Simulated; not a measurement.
# zincblende InP (F-43m) under hydrostatic pressure

Cell and atoms are relaxed with PBEsol to each stress (compression positive); bands and masses by r2SCAN with spin-orbit coupling, rigid bands (plane waves, PAW).

```
CELL_PARAMETERS angstrom
      0.00000     2.93899     2.93899
      2.93899     0.00000     2.93899
      2.93899     2.93899     0.00000
ATOMIC_POSITIONS crystal
  In 0.00000 0.00000 0.00000
  P  0.25000 0.25000 0.25000
```

```json
[
 {"stress (GPa)": "-3.00", "ln(V/V₀) (%)": "5.07", "gap (eV)": "0.792", "mean mₑ*": "0.071"},
 {"stress (GPa)": "-2.00", "ln(V/V₀) (%)": "3.25", "gap (eV)": "0.898", "mean mₑ*": "0.078"},
 {"stress (GPa)": "-1.00", "ln(V/V₀) (%)": "1.56", "gap (eV)": "0.998", "mean mₑ*": "0.084"},
 {"stress (GPa)": "0", "ln(V/V₀) (%)": "0", "gap (eV)": "1.089", "mean mₑ*": "0.089"},
 {"stress (GPa)": "1.00", "ln(V/V₀) (%)": "-1.43", "gap (eV)": "1.172", "mean mₑ*": "0.095"},
 {"stress (GPa)": "2.00", "ln(V/V₀) (%)": "-2.79", "gap (eV)": "1.250", "mean mₑ*": "0.099"},
 {"stress (GPa)": "4.00", "ln(V/V₀) (%)": "-5.27", "gap (eV)": "1.395", "mean mₑ*": "0.108"},
 {"stress (GPa)": "6.00", "ln(V/V₀) (%)": "-7.52", "gap (eV)": "1.523", "mean mₑ*": "0.115"}
]
```

 Masses are conductivity masses at 300 K in electron masses, harmonic means over x, y and z.

### Question
Estimate the bulk modulus from the two loads next to zero.

### Answer
B ≈ −Δp/Δln V = 2.00 GPa/2.99 % = 67 GPa (PBEsol), a mean over this interval.

### Question
How fast does the gap move on either side of zero load?

### Answer
Under tension, (0.998 − 1.089) eV over -1.00 GPa = 91 meV/GPa, or about -5.8 eV per unit ln V; under compression, (1.172 − 1.089) eV over 1.00 GPa = 83 meV/GPa, or about -5.8 eV per unit ln V. The two slopes part by only 8 meV/GPa, but the whole table shows the same trend: per GPa, the gap rises more slowly at each step from tension to compression.

Masses are those of dilute carriers in rigid bands with one relaxation time, without polarons. Third decimals of gaps are kept for the arithmetic. Every relaxation keeps the zincblende phase (space group F-43m under this load), so a transition, a distortion that breaks the symmetry or fracture can't show.
